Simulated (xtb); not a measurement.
xtb 6.7.1, GFN2-xTB: Ga(Me)3(AsH3) ([AsH3].[CH3][Ga]([CH3])[CH3]), 17 atoms. The geometry is a generated start, not checked to be a minimum at this level.

```yaml
run_flags: --grad
method: GFN2-xTB
"--acc": 1 (default)
"--etemp (K)": 300 (default)
basis_functions: 44
valence_electrons: 32
```

```xyz
17

Ga    -0.5500     0.4031     0.5231
C      0.1211     2.2360    -0.0814
H      0.9606     2.1352    -0.7773
H      0.4686     2.8392     0.7635
H     -0.6624     2.8047    -0.5930
C      0.2405    -0.4791     2.1881
H      0.6161     0.2613     2.9017
H      1.0793    -1.1321     1.9220
H     -0.5008    -1.0937     2.7092
C     -2.1391    -0.4546    -0.4347
H     -2.9007     0.2890    -0.6928
H     -2.6222    -1.2204     0.1816
H     -1.8203    -0.9325    -1.3694
As     1.5330    -1.0916    -1.3918
H      2.1756    -0.5168    -2.6168
H      1.1646    -2.3037    -2.1871
H      2.8363    -1.7440    -1.0450
```

One run each on 1 thread. Values of broydamp tried: 0.02, 0.05, 0.1, 0.2, 0.4 (default), 0.6, 0.8, 1.

Q: Which value of broydamp needs the fewest SCC iterations, and what happens away from it?

A: Fewest SCC iterations, within one of each other: 0.2 with 12, 0.4 (default) with 11, 0.6 with 11, 0.8 with 11, 1 with 12. The count rises to 18 at 0.02. All converge to one solution.

| broydamp | SCC iterations | end |
|---|---|---|
| 0.02 | 18 | same solution |
| 0.05 | 15 | same solution |
| 0.1 | 15 | same solution |
| 0.2 | 12 | same solution |
| 0.4 (default) | 11 | same solution |
| 0.6 | 11 | same solution |
| 0.8 | 11 | same solution |
| 1 | 12 | same solution |
